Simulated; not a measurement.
Start of a relaxation of cubic BaZrO3 (0 0 1) on zinc-blende InAs (0 0 1) (film strained to the substrate, faces as cut), prepared with a machine-learned potential:

```
CELL_PARAMETERS angstrom
      4.37394     0.00000     0.08162
      0.00000     4.37394    -0.12268
      0.50616    -0.04395    27.67265
ATOMIC_POSITIONS crystal
  As 0.10439 0.49989 0.08039
  As 0.99959 0.45273 0.30989
  As 0.52332 0.94007 0.19647
  As 0.99131 0.59903 0.54111
  As 0.48316 0.98020 0.42335
  In 0.03415 0.02591 0.14315
  In 0.61103 0.19863 0.04383
  In 0.99188 0.96317 0.36649
  In 0.51186 0.44274 0.25343
  In 0.69923 0.11133 0.58054
  In 0.51513 0.49117 0.47914
  Ba 0.20347 0.63376 0.66398
  O  0.70858 0.15184 0.66129
  Ba 0.16887 0.66908 0.81227
  Zr 0.68865 0.15310 0.73634
  O  0.18918 0.15924 0.73709
  O  0.68923 0.66342 0.73721
  O  0.67103 0.18328 0.81224
  Ba 0.13153 0.69916 0.95987
  Zr 0.64969 0.18682 0.88808
  O  0.15106 0.19288 0.88719
  O  0.64987 0.69571 0.88729
  O  0.63381 0.21289 0.96302
```

Method: PBE (plane waves to 420 eV, PAW). Scalar-relativistic, without spin–orbit coupling; the runs are not spin-polarised. Its k-point mesh 5×5×1, Fermi–Dirac width 0.05 eV.

Held fixed: cell quantities a, b, gamma; free forces relaxed under 0.04 eV/Å.

### Question
What does it relax into, and how much energy is released?

### Answer
The energy falls by 0.462 eV, and the end has space group P1.

```
CELL_PARAMETERS angstrom
      4.37356     0.00058     0.09967
      0.00071     4.37285    -0.15680
      0.62478    -0.26645    27.43203
ATOMIC_POSITIONS crystal
  As 0.09215 0.45967 0.08083
  As 0.02551 0.51639 0.31148
  As 0.55802 0.98038 0.19862
  As 0.96904 0.58364 0.54215
  As 0.48968 0.04903 0.42433
  In 0.07414 0.97835 0.14192
  In 0.60251 0.13554 0.04398
  In 0.00535 0.03248 0.36779
  In 0.54159 0.49603 0.25514
  In 0.64424 0.09409 0.57891
  In 0.48772 0.56519 0.48101
  Ba 0.15647 0.61338 0.66418
  O  0.75719 0.12633 0.66083
  Ba 0.14731 0.63858 0.81149
  Zr 0.66956 0.13088 0.73535
  O  0.19946 0.14408 0.73616
  O  0.69147 0.64654 0.73555
  O  0.68780 0.18058 0.81145
  Ba 0.12181 0.64793 0.95881
  Zr 0.63924 0.16148 0.88757
  O  0.15421 0.18392 0.88733
  O  0.65173 0.69180 0.88673
  O  0.63380 0.24978 0.96205
```
